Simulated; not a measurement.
## A computed series for V5Si3: pressure series

Start from V$_{5}$Si$_{3}$ (space group I4/mcm, No. 140; a = 9.309 Å, c = 4.677 Å).

Cell and atoms are relaxed at each pressure.

Method: PBEsol, no spin-orbit coupling.

```csv
pressure (GPa),volume per atom (Å³/atom)
-2,12.791
-1,12.728
0,12.666
0.3,12.649
1.5,?
3,12.490
5,12.378
7.5,12.246
10,12.120
```

Problem. Fit the third-order Birch–Murnaghan form P(V) = (3B₀/2)[(V₀/V)^(7/3) − (V₀/V)^(5/3)]·[1 + (3/4)(B₀′ − 4)((V₀/V)^(2/3) − 1)] (squares taken in P) to the rows shown and predict the withheld row.

Solution. Least squares on the printed values gives V₀ = 12.666 Å³/atom, B₀ = 208 GPa, B₀′ = 3.9; this predicts 12.577 Å³/atom, and the run gives 12.576 Å³/atom, in agreement.

Load acts through the strain it causes; cell and atoms are relaxed under it. Whether these cells are dynamically stable was not tested. Competing high-pressure phases were not computed. Starting moments died away, wholly or in part, for the base; another magnetic solution may exist. The final runs are not spin-polarised.
